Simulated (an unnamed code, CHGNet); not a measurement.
For MgCO3 (R-3c, No. 167), the machine-learned potential CHGNet 0.3.0 (trained on PBE and PBE+U data) gives:

```
Quantity                           Value
------------------------------  --------
equilibrium lattice constant a   4.663 Å
lattice parameter c             15.426 Å
```

### Question
What does HSE06 (plane waves, PAW; the unnamed code) give for the same quantities?

### Answer

- lattice constant a: 4.634 Å (falls by 0.6 %)
- lattice parameter c: 15.066 Å (shrinks by 2.3 %)

Changes are worked out from the printed values.

Unless a cell is named, each level is at its own relaxed cell (CHGNet 0.3.0 9.68, HSE06 9.34 Å³/atom).

The unnamed code's density-functional and Hartree–Fock values are scalar-relativistic unless marked +SOC, with PAW data made under PBE.
